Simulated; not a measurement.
For AgSbTe2 (model structure, started from the alpha NaFeO2 type, R-3m, No. 166, 4 atoms in the cell), PBE (PAW) gives:

| Item | Value |
|---|---|
| lattice parameter a | 4.362 Å |
| lattice parameter c | 20.870 Å |

Task: What does PBE-D3(BJ) (plane waves, PAW) give for the same quantities?

Result: 
- lattice constant a: 4.293 Å (drops by 1.6 %)
- lattice parameter c: 20.443 Å (shrinks by 2.0 %)

Changes are worked out from the printed values.

Unless a cell is named, each level is at its own relaxed cell (PBE 28.65, PBE-D3(BJ) 27.19 Å³/atom).

The program's density-functional and Hartree–Fock values are scalar-relativistic unless marked +SOC, with PAW data made under PBE.

A model structure was made by putting elements into a prototype or built by hand; it is no filed structure, need not be a known phase, and can be a saddle point held by its symmetry.
